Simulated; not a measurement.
## TaNOF (model structure, started from the WNOF type, Pmmm, No. 47, 4 atoms in the cell)

The numbers are results of PBEsol (PAW), not measurements.

Numerical settings: plane-wave cutoff 520 eV, 14×14×12 k mesh (along the axes of the cell as run), Fermi–Dirac smearing 0.05 eV, scalar-relativistic PAW data made under PBE, no spin polarisation. The cell holds an odd number of electrons (31 in the valence), so such a run can only give a metal; a magnetic state was not tried.

Cell (relaxed at this level):

Space group Pmmm (No. 47); a = 3.8827 Å, b = 3.9439 Å, c = 4.0728 Å, α = β = γ = 90.00°

```csv
atom,site,symmetry,x,y,z
Ta,1a,mmm,0.0000,0.0000,0.0000
N,1e,mmm,0.0000,0.5000,0.0000
O,1b,mmm,0.5000,0.0000,0.0000
F,1c,mmm,0.0000,0.0000,0.5000
```

```
Item               Value
---------------  -------
band gap            none
bulk modulus B0  154 GPa
```

Note: the bulk modulus is −V dP/dV from two relaxed cells at ±2 % in volume; the relaxation could raise the start's symmetry but not lower it, so the cell can be a saddle point.

Spin–orbit coupling is not included; it can shift volumes and moduli.

The computed numbers hold no vibrational or temperature effects.

The relaxation of the cell, without the two further cells for the bulk modulus, took very roughly 4 core-minutes.

A model structure was made by putting elements into a prototype or built by hand; it is no filed structure, need not be a known phase, and can be a saddle point held by its symmetry.
